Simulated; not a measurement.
**Work function of Au(110) slab, unreconstructed by several functionals**

All runs by the program (plane waves, PAW, no spin-orbit coupling): 9 layers on the in-plane lattice of PBE, ions relaxed at each level.

```json
[
 {"level": "LDA", "work function (eV)": "[?]", "rough cost against PBE (one kind of shared host)": "within a factor of 2"},
 {"level": "PBE", "work function (eV)": "[?]", "rough cost against PBE (one kind of shared host)": "1"},
 {"level": "PBEsol", "work function (eV)": "5.06", "rough cost against PBE (one kind of shared host)": "within a factor of 2"},
 {"level": "r2SCAN", "work function (eV)": "4.94", "rough cost against PBE (one kind of shared host)": "about 3 times"}
]
```

Q: Fill in the missing entries.

A: 
- LDA, work function (eV): 5.33
- PBE, work function (eV): 4.95

The program is a first-principles code.
